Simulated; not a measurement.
Ni on the Li site (Ni_Li) in ferroelectric LiNbO3 (start: the Li site; 120-site cell, 2×2×2 Γ-centred sampling). These are PBE, PAW (plane waves to 420 eV) values and carry that method's errors. Total energies of the localised charge states, counted from that of charge +1, and their image corrections (point charge with alignment); the host's valence-band maximum lies at 6.930 eV on the cells' energy zero and its gap is 3.53 eV.

```tsv
charge	moment (μB)	E − E(first) (eV)	correction (eV)
+1	2.0	0.000	0.170
0	1.0	10.136	0.000
−1	not spin-polarised	20.411	-0.105
```

Problem. Derive the transition levels above the valence-band maximum and say which of them are thermodynamic.

Solution. A level is the Fermi energy at which two charges have equal formation energy: ε(q/q′) = [E(q′) + corr(q′) − E(q) − corr(q)] / (q − q′) − E_VBM.
ε(+1/0) = [(10.136 + 0.000) − (0.000 + 0.170)] / 1 − 6.930 = 3.04 eV
ε(0/−1) = [(20.411 + -0.105) − (10.136 + 0.000)] / 1 − 6.930 = 3.24 eV
Thermodynamic levels at least 0.1 eV inside the gap: (+1/0) at 3.04 eV; (0/−1) at 3.24 eV. They hold to tenths of an eV in this cell. Charges with a result: +1, 0, −1. Others weren't obtained, and one of them could lie lower, also by skipping a charge. Flagged in the runs: a host whose relaxation on this sampling wasn't shown to rest, a strain field that reaches the edge of the cell.
